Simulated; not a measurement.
Worked calculations on one periodic cell of amorphous Hf$_{17}$O$_{36}$C: Hf17O36C, 54 atoms, volume 680.4 Å³, made by a melt-quench on the CHGNet potential and relaxed with DFT. O atoms were pushed apart under 1.9 Å during the dynamics, to hinder bonds among them. It is a model cell: composition and starting density were chosen by hand, and all elements were melted together. Cycles of charging were run to anneal it. These are PBE, scalar-relativistic without spin-orbit coupling (plane waves to 420 eV, PAW) values and carry that method's errors. Sampling: a 2×2×2 Γ-centred mesh; Fermi-Dirac width 0.02 eV; no spin polarisation. Its volume was relaxed, its shape was held as a cube, and it stands at a mean pressure of 0.2 GPa with stress components up to 2.2 GPa; the relaxation ran on the zone centre alone. Its density went from a set 8.63 to 8.84 g/cm³. The cell is small and was quenched far faster than a real film, so it is one sample of the glass.

Four energies for an added electron at PBE on the zone centre alone (charged cells in a uniform background, spin-polarised): neutral at the neutral geometry -288023.182 eV; charged at the neutral geometry -288007.323 eV; charged and relaxed -288007.722 eV; neutral at the charged geometry -288021.552 eV.

Q: Find the two relaxation energies and their sum, the reorganisation energy.

A: On charging: -288007.323 − (-288007.722) = 0.399 eV. On discharging: -288021.552 − (-288023.182) = 1.630 eV. The sum is 2.029 eV. The carrier's level spreads over 4 of the 54 atoms' worth, so it counts as localised, most on one C atom with neighbours O 1.27 Å, O 1.28 Å, O 1.30 Å (neutral geometry). The values are uncorrected: the image energy of a point charge in this cell, 2.84 × 14.40 / (2 × 8.8) = 2.3 eV before screening, is screened by electrons alone at the fixed geometry and by ions too after relaxing, and the carrier can be spread before it relaxes, so the charging term can be off by up to that value times 1/ε∞, some tenths of an eV. The discharging term compares two neutral cells and has no image energy of its own; it is touched only through the relaxed geometry. PBE's self-interaction favours spread-out carriers, so a hybrid can localise more.

Four energies for a hole at PBE on the zone centre alone (charged cells in a uniform background, spin-polarised): neutral at the neutral geometry -288023.182 eV; charged at the neutral geometry -288034.964 eV; charged and relaxed -288035.364 eV; neutral at the charged geometry -288022.212 eV.

Q: Find the two relaxation energies and their sum, the reorganisation energy.

A: On charging: -288034.964 − (-288035.364) = 0.400 eV. On discharging: -288022.212 − (-288023.182) = 0.970 eV. The sum is 1.370 eV. The carrier's level spreads over 3 of the 54 atoms' worth, so it counts as localised, most on one O atom with neighbours Hf 2.16 Å, Hf 2.26 Å, Hf 2.49 Å, Hf 2.51 Å (neutral geometry). The values are uncorrected: the image energy of a point charge in this cell, 2.84 × 14.40 / (2 × 8.8) = 2.3 eV before screening, is screened by electrons alone at the fixed geometry and by ions too after relaxing, and the carrier can be spread before it relaxes, so the charging term can be off by up to that value times 1/ε∞, some tenths of an eV. The discharging term again compares two neutral cells and is touched only through the relaxed geometry. PBE's self-interaction favours spread-out carriers, so a hybrid can localise more.
